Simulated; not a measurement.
An input (HSE06, PAW, cutoff 420 eV, spin-orbit coupling left out):

Input:
```yaml
crystal:
  lattice:
    - [3.9112376152, 0, 0]
    - [-1.9556188076, 3.387231135, 0]
    - [0, 0, 6.6865052676]
  atoms:
    - { symbol: Pb, position: [0, 0, 0] }
    - { symbol: I, position: [0.3333333333, 0.6666666667, 0.3047661874] }
    - { symbol: I, position: [0.6666666667, 0.3333333333, 0.6952338126] }
basis: { ecutwfc: 420, ecutrho_ratio: 4, xc_grid: 2, fft_grid_basis: typed }
kpoints: { mp_grid: { grid: [6, 6, 4] } }
hamiltonian:
  xc: hse06
  dispersion: none
  pseudopotentials: { kind: paw }
scf: { occupations: { method: fermi_dirac, width: 0.01 } }
output: { eigenvalues: true, eigenstates: { kpoints: [[0, 0, 0.5], [0.5, 0, 0.5], [0, 0, 0], [0.333333, 0.333333, 0.5], [0.5, 0, 0]] } }
```

Question: Which symmetry and how many k-points will the program report, and about how many plane waves at Γ?

Answer: Space group P-3m1 (ITA 164) with 12 operations, k-points 24 of 144, and 1739 plane waves at Γ.

Single points use the geometry relaxed with r2SCAN+rVV10. The hybrid gap comes from the SCF mesh plus the semilocal run's edge points and a few special points and is an upper bound. Load acts through the strain it causes; cell and atoms are relaxed under it. Stability against distortions was not tested. No other phases were tried under pressure. The cell was made from PbI2 in the CdI2 type structure (space group P-3m1, No. 164) by this change: pressure 15 GPa.
